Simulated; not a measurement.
For CdI2 (P6₃mc, No. 186, 6 atoms in the cell; start mp-28248; the layered 4H polytype, a measured phase), LDA (plane waves, PAW) gives:

lattice parameter a: 4.164 Å
lattice parameter c: 13.308 Å

**Question.** What does PBE-D4 (plane waves, PAW) give for the same quantities?

**Answer.** 
- lattice constant a: 4.239 Å (goes up by 1.8 %)
- lattice parameter c: 13.635 Å (increases by 2.5 %)

Changes are worked out from the printed values.

Unless a cell is named, each level is at its own relaxed cell (LDA 33.30, PBE-D4 35.36 Å³/atom).

Caveats: the relaxation could not lower the start's symmetry, so the cell can be a saddle point above a distorted one (LDA, PBE-D4). The program's density-functional and Hartree–Fock values are scalar-relativistic unless marked +SOC, with PAW data made under PBE.

A start named mp-… is a Materials Project structure, which need not be a measured phase.
